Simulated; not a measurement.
# TlBr: response to strain

Take TlBr in the CsCl type structure (space group Pm-3m, No. 221; a = 4.0532 Å) as the base. Axes: x, y, z lie along the cube axes.

Strains are applied to the cell and any free atomic positions relax.

Method: PBE, spin-orbit coupling left out.

Notes on the quantities. energy relative to the base: free energy F.

| uniaxial strain ε_zz (%) | energy relative to the base (meV/atom) |
|---|---|
| 0 | 0.0 |
| 0.5 | ? |
| 1 | 0.4 |
| 1.5 | 0.8 |
| 2 | 1.5 |
| 2.5 | 2.3 |
| 3 | 3.2 |

Fit ΔE = Aε² + Bε³ (ε in %) to the rows shown and predict the withheld row.

Least squares on the printed values gives A = 0.399 and B = -0.014 meV/atom (largest residual 0.1 meV/atom); this predicts 0.1 meV/atom, and the run gives 0.1 meV/atom, in agreement.

Whether these cells are dynamically stable was not tested.
